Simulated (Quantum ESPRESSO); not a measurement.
Input and output of a self-consistent single point for CdAg (R-3m, 2 atoms in the cell) (Quantum ESPRESSO)

Level of theory: LDA (PZ), GBRV 1.5 ultrasoft (LDA) pseudopotentials (plane waves; Quantum ESPRESSO 7.5).

Input as run:

```fortran
&control
    calculation = 'scf'
    outdir = './tmp/'
    pseudo_dir = './'
    tprnfor = .true.
    tstress = .true.
/
&system
    ibrav = 5
    celldm(1) = 9.39454834
    celldm(4) = 0.8239278168
    nat = 2
    ntyp = 2
    ecutwfc = 40
    ecutrho = 320
    occupations = 'smearing'
    smearing = 'fd'
    degauss = 0.0036749
/
&electrons
    conv_thr = 1.0d-9
    mixing_beta = 0.5
/
ATOMIC_SPECIES
Cd   112.4140  cd_lda_v1.uspp.F.UPF
Ag   107.8682  ag_lda_v1.4.uspp.F.UPF
ATOMIC_POSITIONS alat
Cd    0.00000000    0.00000000    1.40921671
Ag    0.00000000    0.00000000    0.00000000
K_POINTS automatic
10 10 10  0 0 0
```

Log, with long lists cut:

```
     G-vector sticks info
     --------------------
     sticks:   dense  smooth     PW     G-vecs:    dense   smooth      PW
     Sum        1265     639    227                22887     8129    1725

     bravais-lattice index     =            5
     lattice parameter (alat)  =       9.3945  a.u.
     unit-cell volume          =     237.5558 (a.u.)^3
     number of atoms/cell      =            2
     number of atomic types    =            2
     number of electrons       =        31.00
     number of Kohn-Sham states=           20
     kinetic-energy cutoff     =      40.0000  Ry
     charge density cutoff     =     320.0000  Ry
     scf convergence threshold =      1.0E-09
     mixing beta               =       0.5000
     number of iterations used =            8  plain     mixing
     Exchange-correlation=  SLA  PZ   NOGX NOGC
                           (   1   1   0   0   0   0   0)

     crystal axes: (cart. coord. in units of alat)
               a(1) = (   0.296709  -0.171305   0.939478 )
               a(2) = (   0.000000   0.342610   0.939478 )
               a(3) = (  -0.296709  -0.171305   0.939478 )

     reciprocal axes: (cart. coord. in units 2 pi/alat)
               b(1) = (  1.685154 -0.972924  0.354807 )
               b(2) = (  0.000000  1.945848  0.354807 )
               b(3) = ( -1.685154 -0.972924  0.354807 )

     ./cd_lda_v1.uspp.F.UPF
     Pseudo is Ultrasoft + core correction, Zval = 12.0
     Using radial grid of  889 points,  6 beta functions with:
     Q(r) pseudized with  6 coefficients,  rinner =    1.000   1.000   1.000
                                                       1.000   1.000

     ./ag_lda_v1.4.uspp.F.UPF
     Pseudo is Ultrasoft + core correction, Zval = 19.0
     Using radial grid of  887 points,  6 beta functions with:
     Q(r) pseudized with  6 coefficients,  rinner =    1.300   1.300   1.300
                                                       1.300   1.300

     atomic species   valence    mass     pseudopotential
     Cd               12.00   112.41400     Cd( 1.00)
     Ag               19.00   107.86820     Ag( 1.00)

     12 Sym. Ops., with inversion, found

   Cartesian axes

     site n.     atom                  positions (alat units)
         1        Cd     tau(   1) = (   0.0000000   0.0000000   1.4092167  )
         2        Ag     tau(   2) = (   0.0000000   0.0000000   0.0000000  )

     number of k points=   116  Fermi-Dirac smearing, width (Ry)=  0.0037

     Number of k-points >= 100: set verbosity='high' to print them.

     Dense  grid:    22887 G-vectors     FFT dimensions: (  54,  54,  54)

     Smooth grid:     8129 G-vectors     FFT dimensions: (  40,  40,  40)

     Initial potential from superposition of free atoms

     starting charge      29.9999, renormalised to      31.0000

     negative rho (up, down):  2.033E-02 0.000E+00

     Self-consistent Calculation

     iteration #  1     ecut=    40.00 Ry     beta= 0.50
     Davidson diagonalization with overlap
     ethr =  1.00E-02,  avg # of iterations =  2.9

     negative rho (up, down):  2.035E-02 0.000E+00

     total energy              =    -408.40412467 Ry
     estimated scf accuracy    <       3.71993520 Ry

     iteration #  2     ecut=    40.00 Ry     beta= 0.50
     Davidson diagonalization with overlap
     ethr =  1.00E-02,  avg # of iterations =  2.1

     negative rho (up, down):  1.977E-02 0.000E+00

     total energy              =    -409.90478437 Ry
     estimated scf accuracy    <       2.66355953 Ry

     iteration #  3     ecut=    40.00 Ry     beta= 0.50
     Davidson diagonalization with overlap
     ethr =  8.59E-03,  avg # of iterations =  2.0

     negative rho (up, down):  2.009E-02 0.000E+00

     total energy              =    -410.22189678 Ry
     estimated scf accuracy    <       0.11217828 Ry

   [... 5 blocks of this kind left out ...]

     iteration #  9     ecut=    40.00 Ry     beta= 0.50
     Davidson diagonalization with overlap
     ethr =  2.60E-09,  avg # of iterations =  1.7

     negative rho (up, down):  2.038E-02 0.000E+00

     total energy              =    -410.23496518 Ry
     estimated scf accuracy    <       0.00000001 Ry

     iteration # 10     ecut=    40.00 Ry     beta= 0.50
     Davidson diagonalization with overlap
     ethr =  3.48E-11,  avg # of iterations =  4.8

     negative rho (up, down):  2.038E-02 0.000E+00

     End of self-consistent calculation

     Number of k-points >= 100: set verbosity='high' to print the bands.

     the Fermi energy is    15.6016 ev

!    total energy              =    -410.23496519 Ry
     estimated scf accuracy    <          1.6E-10 Ry
     smearing contrib. (-TS)   =      -0.00046499 Ry
     internal energy E=F+TS    =    -410.23450020 Ry

     The total energy is F=E-TS. E is the sum of the following terms:
     one-electron contribution =    -153.30661236 Ry
     hartree contribution      =      98.82301887 Ry
     xc contribution           =     -67.64425166 Ry
     ewald contribution        =    -288.10665505 Ry

     convergence has been achieved in  10 iterations

     negative rho (up, down):  2.038E-02 0.000E+00

     Forces acting on atoms (cartesian axes, Ry/au):

     atom    1 type  1   force =    -0.00000000   -0.00000000   -0.00000000
     atom    2 type  2   force =     0.00000000    0.00000000    0.00000000

     Total force =     0.000000     Total SCF correction =     0.000000

     negative rho (up, down):  2.038E-02 0.000E+00
          total   stress  (Ry/bohr**3)                   (kbar)     P=      -18.82
  -0.00010769  -0.00000000   0.00000000          -15.84       -0.00        0.00
   0.00000000  -0.00010769  -0.00000000            0.00      -15.84       -0.00
  -0.00000000  -0.00000000  -0.00016837           -0.00       -0.00      -24.77

   JOB DONE.
```

The run converged in 10 iterations.

The starting cell comes from a database of computed structures (which also holds hypothetical and non-ambient phases and stackings), without a prior relaxation at this level. Its lattice was rescaled by a random factor within 2.5 % of one.

Cost on one core of a shared machine: roughly 2 min.
